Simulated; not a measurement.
SrO2 (I4/mmm, No. 139; structure not from a measured cell)

Method: LDA (plane waves, PAW).

Settings: plane-wave cutoff 520 eV, 14×14×14 k mesh, Fermi–Dirac smearing 0.01 eV, scalar-relativistic PAW data made under PBE.

Cell: relaxed at this level.

```
Item                   Value
-------------------  -------
band gap             2.53 eV
Γ–Γ gap              5.12 eV
lattice parameter a  3.475 Å
lattice parameter c  6.461 Å
```

Spin–orbit coupling is not included.

Static lattice: no zero-point or thermal effects.

Computing time: roughly 16 core-seconds.

The program is a quantum-chemistry and plane-wave code.
